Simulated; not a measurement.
## Polytypes of Li

Each stacking of close-packed layers was relaxed in full (another structure type may lie lower); h and c name layers with hexagonal and cubic neighbours, and n counts the layers along c. The k-point meshes leave errors of the order of half a meV per atom in these energy differences. The cells were relaxed to a stress of 0.03 GPa, which is too loose to resolve the small differences in c/(n a) between rows.

Computed with PBE (plane waves to 420 eV, PAW). Scalar-relativistic, without spin–orbit coupling.

| polytype (h, c layers) | hexagonality (%) | space group | a (Å) | c/(n a) | E − E(3C), PBE (meV/atom) |
|---|---|---|---|---|---|
| 15R (hcchc) | 40 | R-3m | 3.058 | 0.8168 | 0 |
| 4H (hchc) | 50 | P6_3/mmc | 3.058 | 0.8168 | 0 |
| 6H (hchhhc) | 67 | P-6m2 | 3.058 | 0.8169 | 0 |
| 18R (hcchhh) | 67 | R-3m | 3.058 | 0.8171 | 0 |
| 9R (hch) | 67 | R-3m | 3.058 | 0.8170 | 0 |
| 8H (hchhhhhc) | 75 | P-6m2 | 3.058 | 0.8170 | 0 |
| 21R (hchhhhh) | 86 | R-3m | 3.058 | 0.8173 | 0 |
